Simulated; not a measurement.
# W2C with two functionals, uniaxial strain ε_yy = −1.29 %

The reference is W$_{2}$C (space group P-3m1, No. 164; a = 3.034 Å, c = 4.658 Å; relaxed with 0.1 eV smearing). Axes: x lies along a and z along c of the hexagonal cell.

(Cell as relaxed with PBE-D3(BJ).)

Levels (PAW): PBE-D3(BJ) (420 eV, no spin-orbit coupling); PBEsol-D3(BJ) (420 eV, scalar-relativistic without spin-orbit coupling).

Each level relaxes its own structure.

| base | PBE-D3(BJ) | PBEsol-D3(BJ) |
|---|---|---|
| volume per atom | 12.38 Å³ | 12.08 Å³ |
| lattice parameter a | 303.4 pm | 300.8 pm |
| band gap | zero | zero |

It is then changed as follows: the cell is compressed by 1.29 % along y with no lateral relaxation; the atoms relax in the strained cell.

```tsv
quantity	PBE-D3(BJ)	PBEsol-D3(BJ)
pressure (mean of the normal stresses, compression positive)	4.3 GPa	?
energy relative to the base (free energy F)	+3.5 meV/atom	?
shortest interatomic distance	210.5 pm	?
band gap	zero	?
```

Problem. Predict the PBEsol-D3(BJ) column.

Solution. 
- pressure (mean of the normal stresses, compression positive), PBEsol-D3(BJ): 4.5 GPa
- energy relative to the base (free energy F), PBEsol-D3(BJ): +3.6 meV/atom
- shortest interatomic distance, PBEsol-D3(BJ): 208.9 pm
- band gap, PBEsol-D3(BJ): zero

PBE-D3(BJ)'s pressure lies 0.27 GPa below PBEsol-D3(BJ)'s; PBE-D3(BJ)'s shortest interatomic distance lies 1.6 pm above PBEsol-D3(BJ)'s (0.8 %); the two agree on the band gap. Neither level is exact; PBEsol-D3(BJ) is the comparison here, not a measurement.

Stability against distortions was not tested. The final runs are not spin-polarised.
